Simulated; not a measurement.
Step 3 of the relaxation of O interstitial started at a bond centre in 4H silicon carbide, charge 0: positions (Å) and forces (eV/Å). Calculation: PBE, PAW (plane waves to 420 eV). 2×2×2 shifted k-points, no spin polarisation. The relaxation began from host sites, with small random moves. Other starts of this defect can end lower.

```
97
Lattice="9.2823 0.0000 0.0000 0.0000 10.7182 0.0000 0.0000 0.0000 10.1293" Properties=species:S:1:pos:R:3:forces:R:3 pbc="T T T"
Si    -0.0566     0.0332     4.5548    0.5515   -0.4362   -0.4926
Si    -0.0075     0.0022    10.1699   -0.0099    0.0337   -0.5059
Si     0.0010     1.8365     2.4728   -0.0119    0.4599   -0.5472
Si     0.0045     3.5631     7.5934   -0.0536   -0.1150    0.1006
Si     1.6260     0.9235     7.6924   -0.3207   -0.1544    0.0841
Si     1.5450     2.6780     5.0393    0.2197    0.0007    0.0976
Si     1.5607     2.6960    10.1326   -0.0161    0.0058   -0.0637
Si     1.5483     4.4721     2.5344    0.0362    0.0732   -0.0271
C     -0.0112     0.0002     1.9255   -0.0053    0.0446    0.1577
C      0.0476    -0.0153     7.3851    0.1044    0.0254    0.2370
C      0.0117     1.8750     4.3056   -0.0219   -0.1033   -0.1774
C     -0.0012     3.5631     9.5008    0.0210    0.0830    0.0106
C      1.5700     0.9044     9.5685   -0.0066   -0.0253    0.1598
C      1.5634     2.6997     1.8765   -0.0102   -0.0285    0.0493
C      1.5490     2.6654     6.9514    0.0204    0.0542   -0.0202
C      1.5531     4.4736     4.4386   -0.0779   -0.0540    0.0000
Si    -0.0003     5.3576     5.0651   -0.0032    0.0084   -0.0415
Si     0.0001     5.3536    10.1264   -0.0094   -0.0567   -0.0344
Si    -0.0036     7.1470     2.5302    0.0354   -0.0926    0.0088
Si     0.0225     8.8697     7.7157   -0.0803    0.1377   -0.0420
Si     1.5538     6.2408     7.5954    0.0161    0.0612    0.0238
Si     1.5306     8.0484     5.0724    0.0145   -0.0995   -0.0195
Si     1.5569     8.0198    10.1600    0.0275    0.0523   -0.0469
Si     1.5564     9.8178     2.5309    0.4914   -0.3027   -0.5408
C     -0.0014     5.3613     1.8984    0.0006   -0.0250    0.0071
C      0.0057     5.3494     6.9604    0.0398    0.0446   -0.0179
C     -0.0031     7.1456     4.4350    0.0168    0.0060   -0.0353
C      0.0055     8.8988     9.5833   -0.0014    0.0100    0.1715
C      1.5498     6.2462     9.5034   -0.0108    0.0016   -0.0431
C      1.5536     8.0324     1.9152   -0.0534   -0.0138   -0.0375
C      1.5471     8.0363     6.9750    0.0796   -0.0689   -0.0354
C      1.5572     9.8219     4.4048   -0.1021    0.0125   -0.2083
Si     3.0783     0.0081     5.0674    0.0894    0.0869   -0.0233
Si     3.1045    -0.0031    10.1524   -0.0352    0.0097   -0.0608
Si     3.0943     1.7882     2.5217    0.0340   -0.0015    0.0708
Si     3.1029     3.5735     7.5810   -0.0216   -0.0313    0.0278
Si     4.6585     0.8852     7.5828    0.0259   -0.0102    0.0604
Si     4.6561     2.6728     5.0564   -0.1482    0.0866   -0.0112
Si     4.6391     2.6789    10.1167    0.0048    0.0114   -0.0148
Si     4.6402     4.4606     2.5265    0.0020    0.0894    0.0158
C      3.0954    -0.0033     1.9084   -0.0164    0.0507   -0.0147
C      3.0997    -0.0007     6.9641    0.1261    0.0084    0.0203
C      3.0991     1.7881     4.4272   -0.0280    0.0061    0.0248
C      3.0987     3.5785     9.4854    0.0135    0.0038   -0.0017
C      4.6298     0.8929     9.4892   -0.0051    0.0335   -0.0562
C      4.6405     2.6776     1.8874    0.0246   -0.0172    0.0411
C      4.6503     2.6768     6.9536    0.0163   -0.0640   -0.0241
C      4.6422     4.4638     4.4301    0.0077   -0.0622    0.0526
Si     3.0967     5.3596     5.0666    0.0436    0.0371   -0.0560
Si     3.0978     5.3608    10.1257    0.0305   -0.0260    0.0292
Si     3.0956     7.1451     2.5473    0.0607   -0.0261    0.0495
Si     3.0982     8.9308     7.6022   -0.0143   -0.0095    0.1153
Si     4.6457     6.2539     7.5970    0.0393    0.0019    0.0451
Si     4.6386     8.0407     5.0768    0.0312   -0.0067   -0.0852
Si     4.6413     8.0407    10.1335    0.0597    0.0463    0.0012
Si     4.6315     9.8246     2.5518   -0.0129   -0.0982    0.0514
C      3.0955     5.3637     1.8983   -0.0089   -0.0452   -0.0036
C      3.1029     5.3577     6.9597   -0.0214   -0.0180    0.0193
C      3.0896     7.1494     4.4533   -0.0349    0.0478   -0.0308
C      3.0902     8.9321     9.5124    0.0018   -0.0134   -0.0240
C      4.6426     6.2586     9.5025   -0.0204   -0.0454   -0.0293
C      4.6382     8.0399     1.9077    0.0074    0.0111   -0.0233
C      4.6480     8.0405     6.9698   -0.0290   -0.0181    0.0066
C      4.6282     9.8293     4.4588    0.0534    0.0091   -0.0596
Si     6.2059    -0.0075     5.0481   -0.0640   -0.0165    0.1289
Si     6.1555     0.0060    10.1419    0.0802   -0.0491   -0.1085
Si     6.1900     1.7842     2.5249   -0.0609    0.0115   -0.0835
Si     6.1962     3.5687     7.5871    0.1360   -0.0371    0.0038
Si     7.7170     0.8962     7.7208    0.1694    0.0949    0.1313
Si     7.7494     2.6653     5.0465   -0.0800    0.0914    0.2403
Si     7.7161     2.6992    10.1438    0.0309   -0.0457   -0.1173
Si     7.7322     4.4718     2.5393   -0.0389    0.0783   -0.0067
C      6.1502     0.0001     1.8806    0.0144    0.0609    0.0509
C      6.2245    -0.0055     6.9694   -0.1478    0.0431   -0.0783
C      6.2018     1.7787     4.4281   -0.0499   -0.0041   -0.0367
C      6.1810     3.5780     9.4905   -0.0233    0.0094   -0.0277
C      7.6942     0.9130     9.5934   -0.0293    0.0227    0.2045
C      7.7205     2.7032     1.8856   -0.0040   -0.0388    0.0709
C      7.7541     2.6472     6.9659   -0.0375    0.1362   -0.0246
C      7.7299     4.4669     4.4441    0.0815   -0.0397   -0.0070
Si     6.1864     5.3563     5.0647   -0.0235    0.0466   -0.0375
Si     6.1867     5.3587    10.1214   -0.0288   -0.0009    0.0238
Si     6.1838     7.1394     2.5355   -0.1373   -0.0408    0.0519
Si     6.1958     8.9377     7.5972    0.1179   -0.0953    0.0986
Si     7.7428     6.2479     7.5815   -0.0579    0.1600   -0.0095
Si     7.7386     8.0531     5.0355   -0.0166   -0.1293    0.1979
Si     7.7297     8.0094    10.1311   -0.0983    0.0495   -0.0899
Si     7.6792     9.7885     2.4430   -0.3002   -0.0948   -0.2149
C      6.1845     5.3587     1.8941    0.0249   -0.0351    0.0042
C      6.1914     5.3589     6.9577    0.0107   -0.0421    0.0141
C      6.1837     7.1401     4.4435    0.0283    0.0715   -0.0316
C      6.1928     8.9347     9.5023   -0.0242   -0.0429    0.0637
C      7.7349     6.2397     9.4846    0.0286    0.0000   -0.0201
C      7.7226     8.0047     1.8696    0.0534    0.0138    0.0705
C      7.7565     8.0629     6.9548   -0.0354   -0.1230    0.0294
C      7.6544     9.7710     4.2711    0.0865    0.1628   -0.0568
O     -0.3896     0.1365     6.0794   -0.7607    0.1970    1.2803
```

The cell's energy here lies 0.14 eV above the relaxed end, reached after 17 steps.
